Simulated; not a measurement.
Start of a relaxation of tetragonal BaTiO3 (1 0 0) on zinc-blende GaAs (0 0 1) (film strained to the substrate, faces as cut), prepared with a machine-learned potential:

```yaml
crystal:
  lattice:
    - [4.06279, 0.00000, 0.00319]
    - [0.00000, 4.06279, -0.08581]
    - [0.36167, 1.47529, 27.39072]
  atoms:
    - { symbol: As, position: [0.01457, 0.33968, 0.14606] }
    - { symbol: As, position: [0.55323, 0.81681, 0.03523] }
    - { symbol: As, position: [0.97481, 0.30736, 0.35936] }
    - { symbol: As, position: [0.48768, 0.83862, 0.25255] }
    - { symbol: As, position: [0.95072, 0.99163, 0.54476] }
    - { symbol: As, position: [0.46589, 0.80824, 0.46643] }
    - { symbol: Ga, position: [0.98911, 0.83086, 0.19949] }
    - { symbol: Ga, position: [0.52115, 0.31582, 0.09175] }
    - { symbol: Ga, position: [0.96969, 0.78722, 0.41167] }
    - { symbol: Ga, position: [0.47792, 0.32679, 0.30637] }
    - { symbol: Ga, position: [0.45225, 0.33026, 0.52379] }
    - { symbol: Ba, position: [0.09852, 0.36613, 0.65964] }
    - { symbol: O, position: [0.58789, 0.84002, 0.66769] }
    - { symbol: Ba, position: [0.08636, 0.32220, 0.81082] }
    - { symbol: Ti, position: [0.60365, 0.85238, 0.73390] }
    - { symbol: O, position: [0.07494, 0.82315, 0.73852] }
    - { symbol: O, position: [0.57368, 0.80529, 0.81703] }
    - { symbol: O, position: [0.58393, 0.31496, 0.73860] }
    - { symbol: Ba, position: [0.06292, 0.28996, 0.96144] }
    - { symbol: Ti, position: [0.58871, 0.81838, 0.88442] }
    - { symbol: O, position: [0.05415, 0.78856, 0.88954] }
    - { symbol: O, position: [0.55357, 0.76261, 0.96507] }
    - { symbol: O, position: [0.56386, 0.27626, 0.88948] }
```

Computed with PBE (plane waves to 420 eV, PAW). No spin–orbit coupling; the runs are not spin-polarised. Its k-point mesh 6×6×1, Fermi–Dirac width 0.05 eV.

Held fixed: cell quantities a, b, gamma; free forces relaxed under 0.04 eV/Å.

Task: What does it relax into, and how much energy is released?

Result: The energy falls by 1.432 eV, and the end has space group P1.

```yaml
crystal:
  lattice:
    - [4.06253, -0.00061, -0.04617]
    - [0.00038, 4.06367, -0.01472]
    - [0.02859, 1.95598, 27.44146]
  atoms:
    - { symbol: As, position: [0.98507, 0.25597, 0.13875] }
    - { symbol: As, position: [0.66722, 0.80386, 0.03872] }
    - { symbol: As, position: [0.00959, 0.15947, 0.34806] }
    - { symbol: As, position: [0.50413, 0.70770, 0.24352] }
    - { symbol: As, position: [0.02503, 0.06438, 0.55768] }
    - { symbol: As, position: [0.51741, 0.61074, 0.45242] }
    - { symbol: Ga, position: [0.00098, 0.73168, 0.19158] }
    - { symbol: Ga, position: [0.47644, 0.28232, 0.08593] }
    - { symbol: Ga, position: [0.01366, 0.63516, 0.40082] }
    - { symbol: Ga, position: [0.50582, 0.18350, 0.29617] }
    - { symbol: Ga, position: [0.52117, 0.08534, 0.50641] }
    - { symbol: Ba, position: [0.05421, 0.50590, 0.66592] }
    - { symbol: O, position: [0.53733, 0.97299, 0.67452] }
    - { symbol: Ba, position: [0.05615, 0.41981, 0.81647] }
    - { symbol: Ti, position: [0.56446, 0.97144, 0.73945] }
    - { symbol: O, position: [0.03330, 0.94052, 0.74572] }
    - { symbol: O, position: [0.54273, 0.90281, 0.82420] }
    - { symbol: O, position: [0.53982, 0.43394, 0.74532] }
    - { symbol: Ba, position: [0.07082, 0.34023, 0.96524] }
    - { symbol: Ti, position: [0.57193, 0.89392, 0.89036] }
    - { symbol: O, position: [0.03284, 0.86400, 0.89652] }
    - { symbol: O, position: [0.51381, 0.83110, 0.97326] }
    - { symbol: O, position: [0.54532, 0.35639, 0.89657] }
```
